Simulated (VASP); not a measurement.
# PbO: energy against strain

PbO (litharge, P4/nmm, 20.024 Å³/atom and stress up to 0.03 GPa in the relaxed cell, c along z) under a strain ε along c (axis z), the other axes held. PBEsol in VASP (plane waves, PAW), 600 eV, 8×8×6 Γ-centred mesh, Gaussian smearing 0.05 eV; ions are relaxed, or left where forces stay under 0.02 eV/Å, within the symmetry of each cell.

Here s stands for strain and y for E less E0.

| strain (%) | E less E0 (meV/atom) |
|---|---|
| -3.00 | ? |
| -1.50 | 0.71 |
| -1.00 | 0.40 |
| -0.50 | 0.17 |
| 0.00 | 0.00 |
| 0.50 | -0.12 |
| 1.00 | -0.18 |
| 1.50 | -0.17 |

Taking a parabola for y over the 7 complete rows: Least squares gives y = -0.006 - 0.2921·s + 0.1214·s². Residuals (row less fit): 0.005, -0.008, 0.000, 0.006, 0.002, -0.003, 0.001; standard error 0.006 (degrees of freedom: 4). Twice the quadratic coefficient over the volume, 2 × 0.1214 meV × 10⁴ × 0.1602 / 20.024 Å³, is the elastic constant C33 = 19.4 ± 0.4 GPa (± standard error of the fit, which holds the terms cut off).

Task: Predict the withheld y at s = -3.00 from the fit, and compare with the calculation.

Result: y = -0.006 - 0.2921 × (-3.0) + 0.1214 × (-3.0)² = 1.963 meV/atom. The calculation gives 2.07 meV/atom, 0.107 meV/atom above the prediction (4.8 % of the range of y in the table). The row lies outside the fitted rows, so this is an extrapolation. The scatter of the fitted rows lies at the last printed digit. The linear term is mostly an artefact of the finite plane-wave basis: the cell was relaxed on the computed stress, which holds a Pulay error, so zero strain isn't the minimum of these energies, which lies between 1.00 and 1.50 % strain.

A polynomial of degree 3 through the 12 other runs of the series gives 2.06 there, so most of the miss is curvature that the fit leaves out. Spin-orbit coupling is left out, which can shift these values for the heavy elements here. For PbO: without a dispersion term in the relaxation, distances and binding between the weakly bound layers, chains or molecules are unreliable, and so is what depends on them. Rows are the converged runs of the series near zero and its far end, less any whose ions stayed unrelaxed beside relaxed ones; series whose fitted rows scatter by over a few per cent of the range, as at a crossing or softening among them, aren't shown in this form. Most that stay on the fit to the last digits aren't either.
